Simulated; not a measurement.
The parent structure is TiSi$_{2}$ (space group Fddd, No. 70; a = 4.806 Å, b = 8.265 Å, c = 8.565 Å). Axes: x, y, z lie along a, b, c of the conventional cell.

(Cell as relaxed with PBE.)

Levels (PAW): PBE (420 eV, scalar-relativistic without spin-orbit coupling); PBEsol (420 eV, no SOC).

Each level relaxes its own structure.

```tsv
base	PBE	PBEsol
volume per atom	14.18 Å³	13.79 Å³
band gap	zero	zero
```

One thing is altered: the symmetric strain tensor [0.0002 0.0124 0.0214; 0.0124 0.0102 0.0017; 0.0214 0.0017 0.0057]; the atoms relax in the strained cell.

| quantity | PBE | PBEsol |
|---|---|---|
| shortest interatomic distance | 2.515 Å | 2.499 Å |
| largest internal atomic displacement | 0.040 Å | 0.040 Å |
| pressure (mean of the normal stresses, compression positive) | -1.9 GPa | -2.1 GPa |
| band gap | zero | zero |

PBE's shortest interatomic distance lies 0.016 Å above PBEsol's (0.6 %); PBE's pressure lies 0.2 GPa above PBEsol's; the two agree on the largest internal atomic displacement and band gap. Neither level is exact; PBEsol is the comparison here, not a measurement.

Whether these cells are dynamically stable was not tested. All final runs are without spin polarisation.
